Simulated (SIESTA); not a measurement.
A self-consistent single point of LaAl2 (R3m, 6 atoms in the cell) with SIESTA.

Computed with GGA PBEsol, numerical atomic orbitals TZDP, PseudoDojo PBEsol standard norm-conserving potentials (rewritten from UPF to PSML) (SIESTA).

```xyz
6
Lattice="0.0000 4.0441 4.0441 4.0441 0.0000 4.0441 4.0441 4.0441 0.0000" Properties=species:S:1:pos:R:3 pbc="T T T"
La     0.0289     0.0289     0.0289
La     2.0221     2.0221     2.0221
Al     5.0552     5.0552     5.0552
Al     5.0552     3.0331     3.0331
Al     3.0331     3.0331     5.0552
Al     3.0331     5.0552     3.0331
```

Reference input (self-consistent single point, DFT, GGA PBEsol, numerical atomic orbitals DZP, PseudoDojo PBEsol standard norm-conserving potentials (rewritten from UPF to PSML)): XC.functional = GGA; XC.authors = PBEsol; potentials = PseudoDojo PBEsol standard; PAO.BasisSize = DZP; PAO.EnergyShift = 0.01 Ry; MeshCutoff = 350 Ry; kgrid.MonkhorstPack = 3 3 3; OccupationFunction = FD; ElectronicTemperature = 0.1 eV; MaxSCFIterations = 150; SCF.Mixer.Method = Pulay; SCF.Mixer.Weight = 0.25. This run's input differs from it in these lines:

```diff
@@ -28,3 +28,3 @@
 XC.authors                   PBEsol
-PAO.BasisSize                DZP
+PAO.BasisSize                TZDP
 PAO.EnergyShift              0.01 Ry
```

Output, abridged:

```
reinit: Reading from file input.fdf

reinit: System Name: LaAl2
reinit: System Label: laal2

POLgen: Polarization orbital for state 3p
Split-norm parameter is too small, (degenerate 2nd zeta):   0.150000
stopping program

Stopping Program from Node:    0
Stopping Program from Node:    0
```

The program stopped before any SCF iteration, while it was building the basis of Al. TZDP asks for a second zeta of the polarization orbital, and the split-norm of 0.15 was too small to make one distinct from the first. 

The starting cell comes from a database of computed structures (which also holds hypothetical and non-ambient phases and stackings), without a prior relaxation at this level. Its lattice was rescaled by up to half a per cent. One atom was moved a little off its site on purpose.
